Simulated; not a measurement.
Cell and atoms of amorphous Si$_{24}$O$_{47}$F$_{2}$:

```
F2O47Si24
1.0
   10.25105     0.00000     0.00000
    0.00000    10.25105     0.00000
    0.00000     0.00000    10.25105
Si O F
24 47 2
Direct
  0.70222   0.41745   0.77735
  0.32771   0.66772   0.09214
  0.35770   0.14217   0.06481
  0.97606   0.32025   0.78845
  0.07907   0.78341   0.93721
  0.99303   0.09014   0.59408
  0.85121   0.67225   0.37075
  0.66435   0.19039   0.33358
  0.57981   0.67093   0.91224
  0.19151   0.43523   0.65001
  0.74920   0.93916   0.50583
  0.40566   0.57158   0.52431
  0.13458   0.65586   0.48039
  0.83730   0.72178   0.08489
  0.16549   0.23097   0.43186
  0.90781   0.99058   0.04793
  0.66953   0.44746   0.47570
  0.63443   0.06873   0.07280
  0.23362   0.38100   0.17836
  0.44160   0.91031   0.22258
  0.41995   0.08840   0.43378
  0.08113   0.19971   0.02648
  0.50098   0.82737   0.66676
  0.19342   0.87711   0.67209
  0.44422   0.63483   0.98837
  0.01137   0.66465   0.38068
  0.85913   0.42717   0.80166
  0.09355   0.54425   0.58658
  0.50691   0.19454   0.35635
  0.11829   0.39561   0.78575
  0.35355   0.89266   0.68166
  0.26907   0.11549   0.40471
  0.15445   0.80183   0.53796
  0.20154   0.29974   0.56934
  0.82272   0.63557   0.21760
  0.68912   0.17617   0.17789
  0.28139   0.61048   0.42913
  0.67115   0.39513   0.62496
  0.01233   0.92937   0.94283
  0.39256   0.76141   0.20420
  0.58302   0.93753   0.15229
  0.33882   0.01492   0.15987
  0.45065   0.94055   0.38021
  0.97816   0.22075   0.91009
  0.62269   0.90821   0.59947
  0.27538   0.53191   0.15696
  0.79313   0.81308   0.41855
  0.22335   0.14077   0.97673
  0.02926   0.14868   0.44779
  0.20498   0.74812   0.02943
  0.99573   0.10241   0.12272
  0.48394   0.69689   0.57889
  0.72035   0.06422   0.41154
  0.76516   0.03632   0.98575
  0.55003   0.79215   0.81407
  0.12007   0.01961   0.66456
  0.50265   0.12407   0.99695
  0.77474   0.56503   0.46002
  0.17895   0.34772   0.32487
  0.86908   0.86849   0.14263
  0.72034   0.33022   0.38107
  0.35504   0.28357   0.14060
  0.87521   0.98354   0.59341
  0.95908   0.68496   0.98413
  0.62632   0.54445   0.82957
  0.34021   0.49539   0.65203
  0.10842   0.34358   0.08763
  0.13768   0.78166   0.78881
  0.94566   0.22382   0.66683
  0.51642   0.48794   0.44451
  0.69898   0.71166   0.00837
  0.64928   0.29343   0.85367
  0.45061   0.10958   0.58411
```

Method: PBE, scalar-relativistic without spin-orbit coupling (plane waves to 420 eV, PAW). Neutral PBE cell, which sets pressure and energy (the geometry was relaxed on the zone centre alone): sampling: a 2×2×2 Γ-centred mesh; Fermi-Dirac width 0.02 eV; no spin polarisation.

It comes from a melt-quench run on a machine-learned potential (CHGNet), relaxed afterwards by DFT. O and F atoms were pushed apart under 1.9 Å during the dynamics, to hinder bonds among them. It is the lowest in DFT energy of 2 quenches. It is a model cell: composition and starting density were chosen by hand, and all elements were melted together. No dispersion term was used. Its density started from a set value of 2.16 and ended at 2.26 g/cm³. The simulated quench (nominally 150 K/ps over its main leg) is rapid and tends to freeze in more defects than a deposited or slowly cooled glass has. A cell of this size samples the disorder only roughly. The volume was free in the relaxation, at fixed shape.

Q: Give the pressure, the energy against reference phases and the spacing of the highest filled and lowest empty levels.

A: 
- Pressure on a 2×2×2 Γ-centred mesh = -0.1 kbar
- Largest force and stress component on that mesh (the relaxation ran on the zone centre alone) = 0.02 eV/Å and 3.0 GPa
- Energy relative to alpha cristobalite + SiF4 (I-43m) (lowest mix at this level among the phases computed, not always the ambient ones) = 0.083 eV/atom
- Gap on a 2×2×2 Γ-centred mesh (PBE) = 5.41 eV
- Gap at the zone centre (PBE) = 5.42 eV
- Distance between the nearest levels spread over more than a fifth of the atoms or a third of the atoms of their main element (six at least) (PBE, zone centre) = 5.42 eV

Q: At PBE and the zone centre, how localised are the states just below and above the Fermi level (participation number: the atoms over which a state spreads)?

A: The highest filled state is spread over 17.8 atoms' worth, largest on O49, with weights by element (charge in smoothed Voronoi cells) O 0.96, Si 0.03, F 0.00. The lowest empty state is spread over 68.8 atoms' worth, largest on O50, with weights by element (charge in smoothed Voronoi cells) O 0.69, Si 0.28, F 0.03.

Cut-offs for bonds: Si-Si 2.60 Å, Si-O 1.90 Å, Si-F 2.02 Å, O-O 1.58 Å, O-F 1.48 Å, F-F 1.37 Å. Two cations that share two anions don't count as bonded, nor two that share one unless they lie closer than Si-Si 2.38 Å.

Added carriers, by PBE, scalar-relativistic without spin-orbit coupling on the zone centre alone. Charged cells keep the cell fixed and stand in a uniform background, with no image correction, at a width of 0.01 eV; where the count is odd the moment is locked at 1 μB, unless the neutral cell bore moments. Each starts from the undistorted neutral geometry alone. PBE's self-interaction favours spread-out carriers, so it can miss traps that a hybrid finds.

Q: What happens at PBE when the cell takes an extra electron and the atoms relax?

A: Relaxation lowers the charged cell by 0.02 eV. The largest moves are F73 0.03 Å, O64 0.02 Å, O54 0.02 Å, Si14 0.02 Å. The level that holds the added charge spreads over 69.0 atoms' worth, most on O68 (weight 0.02): a carrier spread over the cell. No bond crosses its cut-off with a change of over 0.15 Å. Made neutral again at that geometry, the cell lies +0.02 eV from the neutral start.

Q: What happens at PBE when the cell takes a hole and the atoms relax?

A: Relaxation lowers the charged cell by 0.02 eV. The largest moves are O49 0.02 Å, Si6 0.02 Å, Si15 0.02 Å, O67 0.02 Å. The level that was emptied spreads over 30.8 atoms' worth, most on O49 (weight 0.08): a carrier spread over the cell. No bond crosses its cut-off with a change of over 0.15 Å. Made neutral again at that geometry, the cell lies +0.02 eV from the neutral start.
